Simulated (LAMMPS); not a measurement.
MD of Ni (fcc) with 75 % of Ni sites Al at zero pressure over temperature, 4000 atoms; each row names its start.

Computed with classical MD, pair style eam/alloy, file NiAlH_jea.eam.alloy, run in LAMMPS.

```csv
"T (K), start",state,volume,enthalpy,"first peak of g(r), Al-Ni",coordination number of Al by Ni,D(Al),D(Ni)
"300, crystal",crystal; no diffusion seen in 30 ps,14.3865 ± 0.0001 Å³/atom,-3.7873 ± 0.0001 eV/atom,"2.61 Å, height 5.9",3.00 (counted to 3.30 Å),-,-
"790, crystal",liquid,16.06 ± 0.02 Å³/atom,-3.6057 ± 0.0008 eV/atom,"2.52 Å, height 4.3",2.79 (counted to 3.46 Å),(1.99 ± 0.06) × 10^-5 cm²/s,(1.16 ± 0.04) × 10^-5 cm²/s
"1080, melt",liquid,16.542 ± 0.003 Å³/atom,-3.5061 ± 0.0004 eV/atom,"2.50 Å, height 3.7",2.78 (counted to 3.50 Å),(5.65 ± 0.05) × 10^-5 cm²/s,(4.0 ± 0.1) × 10^-5 cm²/s
"1300, melt",liquid,16.8518 ± 0.0009 Å³/atom,-3.4366 ± 0.0001 eV/atom,"2.49 Å, height 3.4",2.70 (counted to 3.46 Å),(8.86 ± 0.05) × 10^-5 cm²/s,(6.8 ± 0.1) × 10^-5 cm²/s
"1580, melt",liquid,17.218 ± 0.002 Å³/atom,-3.3533 ± 0.0002 eV/atom,"2.49 Å, height 3.1",2.75 (counted to 3.54 Å),(1.31 ± 0.02) × 10^-4 cm²/s,(1.08 ± 0.05) × 10^-4 cm²/s
```

Caution (row 300, crystal): the random arrangement on this lattice is imposed, and need not be a phase that exists in equilibrium.

Caution (rows 790, crystal; 1080, melt; 1300, melt; 1580, melt): a run this short can hold a crystal over, or a liquid under, the potential's own melting point, which these runs don't give.

States go by the mean squared displacement: a species diffuses where it passes 1.5 Å², still rises and gives D over 1e-6 cm²/s; a crystal has left its structure where atoms lie 0.35 Å off their sites on average or a cubic box changes its shape by 3 %, or the axial ratios of another lie 8 % off the starting cell's, which the potential's own relaxation can also do.

Errors of D are the spread over four groups of atoms in one short run; a floor of about 5 %, a picked value, is safer.

The ± values are statistical; the model's systematic error is not in them.
